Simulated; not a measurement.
A 48-atom cell of W on the S site in monolayer 1H WS2, charge 0, off equilibrium (a step of a relaxation). All values below come from PBE, PAW (plane waves to 420 eV). 3×3×1 Γ-centred k-points, spin-polarised from a moment of 2 μB. The relaxation began from host sites, with small random moves.

```
48
Lattice="12.750 0.000 0.000 -6.375 11.041 0.000 0.000 0.000 20.000" Properties=species:S:1:pos:R:3 pbc="T T T"
W      0.033     1.839     9.953
W      1.779     1.035    11.837
S      1.590     0.912     8.320
W     -1.595     4.599    10.004
S      0.018     3.642    11.562
S     -0.004     3.704     8.404
W     -3.190     7.363    10.006
S     -1.598     6.438    11.579
S     -1.601     6.438     8.435
W     -4.766    10.152     9.950
S     -3.210     9.232    11.567
S     -3.175     9.185     8.406
W      3.165     1.823     9.903
S      4.703     0.896    11.544
S      4.816     0.882     8.388
W      1.578     4.616     9.987
S      3.124     3.622    11.560
S      3.173     3.727     8.396
W     -0.004     7.359    10.006
S      1.590     6.440    11.573
S      1.591     6.457     8.427
W     -1.589    10.101     9.985
S     -0.004     9.200    11.574
S      0.011     9.190     8.427
W      6.358     1.819    10.005
S      7.965     0.915    11.580
S      7.971     0.920     8.443
W      4.756     4.595    10.010
S      6.353     3.666    11.578
S      6.359     3.672     8.447
W      3.186     7.362    10.008
S      4.777     6.437    11.581
S      4.784     6.438     8.444
W      1.595    10.116    10.007
S      3.197     9.205    11.578
S      3.188     9.200     8.434
W      9.570     1.831    10.008
S     11.216     0.919    11.560
S     11.146     0.908     8.407
W      7.956     4.593    10.016
S      9.559     3.675    11.580
S      9.553     3.677     8.444
W      6.371     7.371    10.010
S      7.963     6.440    11.579
S      7.961     6.434     8.443
W      4.787    10.121     9.992
S      6.407     9.254    11.559
S      6.365     9.198     8.411
```

Q: Which atoms (counted from 1) feel the largest forces, and how much energy is released by the end of this relaxation?

A: 
```tsv
atom	Fx	Fy	Fz	size (eV/Å)
W13	0.15	0.17	-0.46	0.51
S14	-0.09	-0.21	0.14	0.27
```
Relaxation lowers the energy by 0.032 eV.
